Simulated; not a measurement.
A geometry from early in the relaxation of H2S on the 1x1 (111) surface of fcc Ni, ferromagnetic, one in a 2x2 cell, started at the site 'top Ni'.

```yaml
crystal:
  lattice:
    - [4.97715, 0.00000, 0.00000]
    - [-2.48857, 4.31034, 0.00000]
    - [0.00000, 0.00000, 25.50000]
  atoms:
    - { symbol: Ni, position: [0.16667, 0.33333, 0.38155] }
    - { symbol: Ni, position: [0.16667, 0.83333, 0.38155] }
    - { symbol: Ni, position: [0.66667, 0.33333, 0.38155] }
    - { symbol: Ni, position: [0.66667, 0.83333, 0.38155] }
    - { symbol: Ni, position: [0.33333, 0.16667, 0.46024] }
    - { symbol: Ni, position: [0.33333, 0.66667, 0.46024] }
    - { symbol: Ni, position: [0.83333, 0.16667, 0.46024] }
    - { symbol: Ni, position: [0.83333, 0.66667, 0.46024] }
    - { symbol: Ni, position: [0.00000, 0.00000, 0.53976] }
    - { symbol: Ni, position: [0.00000, 0.50000, 0.53976] }
    - { symbol: Ni, position: [0.50000, 0.00000, 0.53976] }
    - { symbol: Ni, position: [0.50000, 0.50000, 0.53976] }
    - { symbol: Ni, position: [0.16667, 0.33333, 0.61845] }
    - { symbol: Ni, position: [0.16667, 0.83333, 0.61845] }
    - { symbol: Ni, position: [0.66667, 0.33333, 0.61845] }
    - { symbol: Ni, position: [0.66667, 0.83333, 0.61845] }
    - { symbol: S, position: [0.16667, 0.33333, 0.73061] }
    - { symbol: H, position: [0.46604, 0.55837, 0.73453] }
    - { symbol: H, position: [0.24100, 0.10829, 0.73453] }
```

Slab: 19 atoms, 6.0 Å thick at the start under the adsorbate (thin: gaps and levels are the slab's own); k 7x7x1, smearing 0.1 eV, dipole-corrected; one frame; no symmetry held; spin-polarised, no spin-orbit, no U.

**Question.** Which of the free atoms feel forces over three tenths of the largest in PBE with D3(BJ) dispersion, and what are they? Held atoms (counted from 1): 1, 2, 3, 4, 5, 6, 7, 8.

**Answer.** 

```tsv
atom	Fx (eV/Å)	Fy	Fz
Ni13	-0.01	0.00	0.55
S17	-0.29	0.00	-0.39
H18	0.15	0.13	-0.01
H19	0.15	-0.13	-0.01
Ni16	-0.01	0.01	-0.17
Ni14	0.01	0.01	-0.16
```
